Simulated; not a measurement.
## A self-consistent single point of a (111) slab of TiPbO3 (cut from a parent of space group no. 99; 15 atoms in the cell) with the unnamed code

Computed with PBE, PAW files (plane waves; the unnamed code).

The input file:

Unnamed-code input:
```yaml
# PbTiO3
crystal:
  lattice:
    - [5.42341700, 0.00000000, 0.00000000]
    - [2.71170900, 5.03012600, 0.00000000]
    - [0.00000000, 0.00000000, 22.63620000]
  atoms:
    - { symbol: Ti, position_ang: [3.88223669, 2.34073392, 9.06041068] }
    - { symbol: Ti, position_ang: [1.17052262, 0.87886864, 11.37091025] }
    - { symbol: Ti, position_ang: [6.59393997, 4.44712937, 13.68140982] }
    - { symbol: Pb, position_ang: [1.17052260, 0.70318646, 7.99999526] }
    - { symbol: Pb, position_ang: [6.59393996, 4.27144719, 10.31049483] }
    - { symbol: Pb, position_ang: [3.88223131, 2.80958191, 12.62099440] }
    - { symbol: O, position_ang: [2.52637962, 1.29454317, 10.01149326] }
    - { symbol: O, position_ang: [5.23808812, 1.29454317, 10.01149326] }
    - { symbol: O, position_ang: [3.88223412, 3.81539081, 10.01520560] }
    - { symbol: O, position_ang: [7.94979698, 4.86280389, 12.32199283] }
    - { symbol: O, position_ang: [5.23808848, 4.86280389, 12.32199283] }
    - { symbol: O, position_ang: [6.59394248, 2.35352553, 12.32570517] }
    - { symbol: O, position_ang: [5.23808833, 3.40093861, 14.63249240] }
    - { symbol: O, position_ang: [2.52637983, 3.40093861, 14.63249240] }
    - { symbol: O, position_ang: [3.88223383, 0.89166026, 14.63620474] }
kpoints:
  mp_grid: { grid: [4, 4, 1] }
hamiltonian:
  xc: pbe
  pseudopotentials: { paw: { folder: ./paw }, kind: paw }
scf:
  occupations: { method: cold, width: 0.136 eV }
output:
  forces: true
  eigenvalues: true
  stress: true
```

The program printed (abridged):

```
WARN the atoms were moved onto the symmetric positions of the space group found under crystal.symmetry.tolerance 1.0e-5 (fractional …
WARN basis.ecutwfc = 420 eV, the default
WARN dft: RAYON_NUM_THREADS=1 ignored (pool sized by the plan → 1); use --threads N
Pseudopotentials: kind: paw
Pseudopotential: Ti, paw, valence charge 12
Pseudopotential: Pb, paw, valence charge 14
Pseudopotential: O, paw, valence charge 6
Crystal: 15 atoms, lattice volume = 617.526 Å³
Basis set: ecut = 420 eV, 12047 PW (Γ), exchange–correlation on 80×80×320 points (8 copies of the dense FFT grid, shifted against one another)
Bands: 81, of which v1, the nominal top of the filled ones, is band 66 counted from 1 (65 counted from 0)
Symmetry: 2 space group operations
Space group: Cm (ITA 8), of the structure as read, at distance tolerance 8.5e-5 Å
k-points: 7 of 16 (time reversal used)
Initial density: superposition of atomic densities (neutral atoms: chi_scale 0, normalization atom)
Initial wavefunctions: pseudopotential atomic-orbital guess
Eigensolver: davidson
Functional: x = pbe(κ = 0.804, μ = 0.2195149727645171), c = pbe(β = 0.06672455060314922)
SCF iter   1: F=—  HF=-48361.620602 eV  |F-HF|=—  |Δ(HF+E_count)|=         —  Δρ=1.17e-1  dr2=2.13e2  ethr=3.10e-3  ⟨swp⟩=6.4  Hψ=2362  notcnv=0
all-band conjugate gradients solve this SCF's bands
preconditioner: auto → Resta (q_TF=auto, 2.110 Å⁻¹)
SCF iter   2: F=—  HF=-48569.748184 eV  |F-HF|=—  |Δ(HF+E_count)|=    2.08e2  S|Δr|=    0.00e0  Δρ=3.48e-1  dr2=5.73e3  ethr=3.10e-3  ⟨swp⟩=16.9  Hψ=4277  notcnv=0  defer=58  recentre
preconditioner: auto → LDOS
SCF iter   3: F=—  HF=-48349.871410 eV  |F-HF|=—  |Δ(HF+E_count)|=    2.20e2  S|Δr|=    0.00e0  Δρ=8.18e-2  dr2=1.60e2  ethr=3.10e-3  ⟨swp⟩=9.4  Hψ=2707  notcnv=0  defer=43
SCF iter   4: F=—  HF=-48337.238447 eV  |F-HF|=—  |Δ(HF+E_count)|=    1.26e1  S|Δr|=    0.00e0  Δρ=5.59e-2  dr2=9.74e1  ethr=3.10e-3  ⟨swp⟩=7.0  Hψ=1205  notcnv=0  defer=64
SCF iter   5: F=—  HF=-48334.805425 eV  |F-HF|=—  |Δ(HF+E_count)|=    2.43e0  S|Δr|=    0.00e0  Δρ=5.19e-2  dr2=3.76e1  ethr=3.10e-3  ⟨swp⟩=5.6  Hψ=1169  notcnv=0  defer=50
SCF iter   6: F=—  HF=-48333.766492 eV  |F-HF|=—  |Δ(HF+E_count)|=    1.04e0  S|Δr|=    0.00e0  Δρ=3.60e-2  dr2=1.40e1  ethr=3.10e-3  ⟨swp⟩=2.1  Hψ=711  notcnv=0  defer=50
SCF iter   7: F=—  HF=-48332.853266 eV  |F-HF|=—  |Δ(HF+E_count)|=   9.13e-1  S|Δr|=    0.00e0  Δρ=1.71e-2  dr2=4.88e0  ethr=3.10e-3  ⟨swp⟩=4.7  Hψ=873  notcnv=0  defer=50
SCF iter   8: F=—  HF=-48332.604482 eV  |F-HF|=—  |Δ(HF+E_count)|=   2.49e-1  S|Δr|=    0.00e0  Δρ=1.07e-2  dr2=9.28e-1  ethr=3.10e-3  ⟨swp⟩=4.0  Hψ=704  notcnv=0  defer=49
   [... 6 lines left out ...]
SCF iter  15: F=—  HF=-48332.551145 eV  |F-HF|=—  |Δ(HF+E_count)|=   3.74e-5  S|Δr|=    0.00e0  Δρ=4.60e-5  dr2=1.98e-5  ethr=8.33e-8  ⟨swp⟩=2.0  Hψ=750  notcnv=0  defer=49
SCF iter  16: F=—  HF=-48332.551319 eV  |F-HF|=—  |Δ(HF+E_count)|=   1.74e-4  S|Δr|=    0.00e0  Δρ=2.32e-5  dr2=5.22e-6  ethr=1.50e-8  ⟨swp⟩=2.0  Hψ=745  notcnv=0  defer=49
SCF iter  17: F=—  HF=-48332.551321 eV  |F-HF|=—  |Δ(HF+E_count)|=   1.87e-6  S|Δr|=    0.00e0  Δρ=1.46e-5  dr2=1.89e-6  ethr=3.96e-9  ⟨swp⟩=2.0  Hψ=737  notcnv=0  defer=49
SCF iter  18: F=—  HF=-48332.551322 eV  |F-HF|=—  |Δ(HF+E_count)|=   1.39e-6  S|Δr|=    0.00e0  Δρ=8.18e-6  dr2=5.74e-7  ethr=1.43e-9  ⟨swp⟩=2.0  Hψ=724  notcnv=0  defer=49
SCF iter  19: F=—  HF=-48332.551323 eV  |F-HF|=—  |Δ(HF+E_count)|=   6.94e-7  S|Δr|=    0.00e0  Δρ=3.74e-6  dr2=1.07e-7  ethr=4.35e-10  ⟨swp⟩=2.0  Hψ=739  notcnv=0  defer=49
SCF iter  20: F=-48332.551323 eV  HF=-48332.551323 eV  |F-HF|=6.17e-8  |Δ(HF+E_count)|=   3.76e-7  S|Δr|=    0.00e0  Δρ=1.04e-6  dr2=1.06e-8  ethr=7.58e-11  ⟨swp⟩=20.3  Hψ=3334  notcnv=0
SCF 1 converged in 20 iterations: F = -48332.551323 eV  dr2 = 1.06e-8
SCF converged after 20 iterations
Stability not checked (fill_not_monotonic)
Free energy (F): -48332.551323 eV
Harris-Foulkes:  -48332.551323 eV  (|F-HF|=6.17e-8)
Internal energy: -48332.561812 eV  (E = F + TS)
E sigma→0 (E₀):  -48332.554820 eV
Entropy (-TS):   0.010489 eV (0.699 meV/atom)
Fermi energy:    -0.979273 eV
Step filling:    the computed levels leave a gap of 0.0638 eV = 0.5 smearing widths
--- Per-component energies (eV) ---
  E_band       = -2072.811436
  E_kinetic    = 3214.005088
  E_local      = -109993.509914  (includes V_loc(G=0)·N_el)
  E_nonlocal   = 1564.422559
  E_hartree    = 53252.858235
  E_xc         = -1605.862361
  E_vxc        = -1665.600026  (∫ρ·V_xc dr)
  E_paw        = -35755.582539  (= ΣΔE_a)
  E_vpaw       = -1697.862639  (= ΣTr[D̂ρ^β])
  E_aug_tail   = 0.006508  (compensation charges beyond the density's cutoff)
  E_ewald      = 40991.100612
  E_smearing   = 0.010489  (= −TS)
  E_closure    = 0.000000  (closes the sum)
  Σ components = -48332.551323   (vs F -48332.551323, Δ=0.00e0)
--- Forces (eV/Å), atoms counted from 1 ---
  atom   1  Ti    -0.00000003    -0.55357012     3.37697836
  atom   2  Ti    -0.00000001    -0.26637793     3.96901606
  atom   3  Ti    -0.00000004    -0.71022385     3.53040325
  atom   4  Pb    -0.00000000    -0.03116404    -0.61277533
  atom   5  Pb    -0.00000003    -0.58344671     1.49791753
  atom   6  Pb    -0.00000003    -0.55426645     3.00476571
  atom   7  O      1.06195581     1.00565455    -2.38772985
  atom   8  O     -1.06195571     1.00565466    -2.38772985
  atom   9  O     -0.00000003    -0.51124263    -1.57320369
  atom  10  O      0.56645248     0.51294678    -2.15650639
  atom  11  O     -0.56645243     0.51294684    -2.15650639
  atom  12  O     -0.00000002    -0.34020407    -1.38880029
  atom  13  O      0.45368722     0.38184366    -0.98640261
  atom  14  O     -0.45368718     0.38184371    -0.98640261
  atom  15  O     -0.00000001    -0.25042585    -0.74307493
  max |Σ_I F_I| component: 5.10e-5 eV/Å
--- Stress (GPa, compression-positive) ---
        0.636271      -0.000000      -0.000000
       -0.000000       0.181572      -0.012410
       -0.000000      -0.012410      -0.349215
  P = ⅓ Tr σ = 0.1562 GPa (1.562 kbar)
  The stress holds the Pulay correction. Without it, at fixed plane waves, as pw.x and ABINIT print it: P = 0.0494 GPa
--- Band table (eV; the first three rows and the last of 7) ---
  k-point 0: bands = ["-59.2796", "-58.0711", "-56.3399", "-35.7151", "-35.6323", "-35.4774", "-34.4749", "-34.4185", "-34.3989", "-32.7589", "-32.6873", "-32.6797", "-20.4044", "-19.8629", "-19.5938", "-18.7581", "-18.4078", "-18.3185", "-18.2575", [...]
  k-point 1: bands = ["-59.2796", "-58.0711", "-56.3399", "-35.7153", "-35.6323", "-35.4774", "-34.4750", "-34.4185", "-34.3990", "-32.7589", "-32.6873", "-32.6798", "-20.3428", "-19.8475", "-19.6415", "-18.7143", "-18.3970", "-18.3148", "-18.2571", [...]
  k-point 2: bands = ["-59.2796", "-58.0711", "-56.3399", "-35.7155", "-35.6323", "-35.4773", "-34.4750", "-34.4185", "-34.3991", "-32.7588", "-32.6873", "-32.6800", "-20.2715", "-19.8317", "-19.6975", "-18.6677", "-18.3861", "-18.3109", "-18.2567", [...]
  k-point 6: bands = ["-59.2796", "-58.0711", "-56.3399", "-35.7152", "-35.6327", "-35.4773", "-34.4749", "-34.4189", "-34.3989", "-32.7588", "-32.6878", "-32.6797", "-20.1390", "-20.0583", "-19.5657", "-18.5634", "-18.5226", "-18.3071", "-18.2623", [...]
```

The run converged in 20 iterations.

The starting cell comes from a database of computed structures (which also holds hypothetical and non-ambient phases and stackings), without a prior relaxation at this level. The slab is cut from that crystal, and its faces are unrelaxed. Its lattice was rescaled in the plane by a random factor within 2.5 % of one. Spin-orbit coupling is off. Spin polarisation is off, so a magnetic state, if there is one, cannot be reached. The two faces of this cut differ, and no dipole correction was used. Forces in this geometry exceed 1 eV/Å.
